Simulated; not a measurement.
Related cells compared by their band gap.

Cell A: Al3SiCN3 (P1), 32 atoms in the cell; this is a structure built by hand that this text hasn't matched to a measured one, k-point mesh 6×6×4 on the run's own vectors.
```xyz
32
Lattice="6.2797 -0.0134 -0.0036 -3.1514 5.4422 -0.0004 -0.0057 -0.0041 10.0254" Properties=species:S:1:pos:R:3 pbc="T T T"
Si     0.0262     1.8212     2.5121
Si     4.7320     0.9176     4.9738
C     -0.0656     1.7699     4.3181
N      4.7776     0.9259     1.7877
Si     0.0202     1.8092     7.4799
Si     4.6950     0.8936     9.9941
N     -0.1266     1.7636     9.3468
N      4.7601     0.9477     6.8466
Al     3.1166     1.8200     2.5264
Al     1.5626     0.8671     5.0317
N      3.2273     1.7454     4.4354
N      1.4897     0.9939     1.8707
Al     3.1220     1.8338     7.5161
Al     1.5556     0.8671     9.9478
N      3.2297     1.7551     9.4837
C      1.5055     0.9584     7.0043
Al     1.5692     4.5018     2.5505
Al    -0.0498     3.6219     5.0105
N      1.5477     4.6201     4.4769
N      0.0431     3.5131     1.8965
Al     1.5705     4.5079     7.4968
Al    -0.0455     3.6291    10.0091
N      1.5490     4.6234     9.4505
N     -0.0062     3.5295     6.9898
Al    -1.6044     4.5192     2.4804
Al     3.1859     3.6386     5.0256
C     -1.5610     4.5367     4.3825
N      3.0745     3.5910     1.9330
Al    -1.6126     4.5271     7.5520
Al     3.1474     3.6234    10.0633
C     -1.5933     4.5038     9.4894
N      3.1015     3.6067     6.9383
```

Cell B: AlSiCN (P1), 32 atoms in the cell; this is a structure built by hand that this text hasn't matched to a measured one, k-point mesh 6×6×4 on the run's own vectors.
```
CELL_PARAMETERS angstrom
      6.25548     0.00186     0.00424
     -3.12611     5.39929    -0.00651
      0.00679    -0.00811    10.09597
ATOMIC_POSITIONS crystal
  Al 0.17101 0.33767 0.24664
  Si 0.84125 0.17538 0.50254
  C  0.15758 0.33943 0.44346
  N  0.82524 0.17085 0.17896
  Si 0.17215 0.32955 0.75336
  Si 0.83613 0.17439 0.99592
  C  0.15034 0.32629 0.93534
  N  0.83466 0.15767 0.68673
  Si 0.66145 0.33117 0.24879
  Al 0.33280 0.16701 0.50014
  C  0.68392 0.33920 0.43688
  C  0.34714 0.17228 0.19529
  Al 0.66274 0.33210 0.75265
  Al 0.32991 0.16088 0.00016
  N  0.67385 0.32387 0.94264
  C  0.32293 0.16108 0.69398
  Al 0.66354 0.83124 0.24689
  Si 0.32164 0.65825 0.50458
  N  0.67046 0.83924 0.44411
  N  0.33907 0.66931 0.18983
  Si 0.66911 0.83467 0.75082
  Al 0.32684 0.66764 0.99901
  N  0.67303 0.85038 0.93398
  C  0.33649 0.67219 0.69003
  Al 0.16986 0.83065 0.24599
  Si 0.83843 0.66231 0.50486
  N  0.15894 0.81659 0.44362
  N  0.82510 0.65267 0.19318
  Si 0.16694 0.84133 0.75729
  Al 0.83642 0.66378 0.99851
  C  0.16238 0.83003 0.93577
  C  0.83865 0.68088 0.68804
```

Cell C: AlSi3C3N (Cm), 32 atoms in the cell; this is a structure built by hand that this text hasn't matched to a measured one, k-point mesh 6×6×4 on the run's own vectors.
```
CELL_PARAMETERS angstrom
      5.39361    -3.10615     0.01009
     -5.39361    -3.10615    -0.01009
     -0.01873     0.00000   -10.10473
ATOMIC_POSITIONS crystal
  Si 0.16889 0.33321 0.25287
  Si 0.83535 0.16465 0.49766
  C  0.16287 0.32366 0.43379
  C  0.82997 0.17003 0.18471
  Si 0.16823 0.33674 0.75255
  Si 0.83348 0.16652 0.99503
  C  0.16040 0.33805 0.94035
  C  0.83417 0.16583 0.68814
  Si 0.66393 0.33607 0.25586
  Si 0.32737 0.16213 0.50157
  C  0.66560 0.33440 0.43971
  N  0.34627 0.18759 0.19136
  Si 0.66814 0.33186 0.74858
  Al 0.33626 0.16808 0.99607
  N  0.67384 0.32616 0.93339
  C  0.33352 0.16713 0.69301
  Si 0.66679 0.83111 0.25287
  Al 0.33202 0.66798 0.50278
  C  0.67634 0.83713 0.43379
  N  0.34156 0.65844 0.18543
  Si 0.66326 0.83177 0.75255
  Si 0.33345 0.66655 0.99392
  C  0.66195 0.83960 0.94035
  C  0.33368 0.66632 0.69833
  Al 0.16533 0.83467 0.25085
  Si 0.83787 0.67263 0.50157
  C  0.16066 0.83934 0.44141
  N  0.81241 0.65373 0.19136
  Si 0.16910 0.83090 0.75653
  Al 0.83192 0.66374 0.99607
  C  0.17251 0.82749 0.94455
  C  0.83287 0.66648 0.69301
```

All numbers come from an electronic-structure code, plane waves with PAW, the program's default PAW set, cutoff 420 eV. The structures are at rest with PBE; other levels are single points on them. HSE06 runs on coarser k-point meshes, which give the PBE gaps of the finer ones within 0.03 eV. Neutral cells; Fermi-Dirac smearing of at most 0.05 eV in the solids, energies taken to zero width. The lattices are those relaxed with PBE, so at other levels the solids can be strained, which adds to the spread. Larger cells are relaxed from a start prepared with the learned potential CHGNet, on a coarser mesh till forces fall under 0.03 eV/Å, which some starts already meet. The structures are the rest points that the relaxations reached, not proven lowest. A dispersion term ran beside these levels; it doesn't touch the electrons. Gaps are highest filled to lowest empty Kohn-Sham level on the run's k-point mesh, states of defects and surfaces included; edges off the mesh make the true gap smaller, and under 0.08 eV counts as none; a gap is called direct where the least direct separation is within 0.02 eV of it.

Q: What does HSE06 give for the band gap of each cell (eV)?

A: 
| cell | HSE06 |
|---|---|
| A | 2.84 |
| B | 2.33 |
| C | 2.84 |

With HSE06 the value is lowest for B and highest for A and C.

Q: Does the picture change with the functional?

A: 
```json
[
 {"cell": "A", "PBE": "1.78"},
 {"cell": "B", "PBE": "1.33"},
 {"cell": "C", "PBE": "1.87"}
]
```

With PBE the value is lowest for B and highest for C.
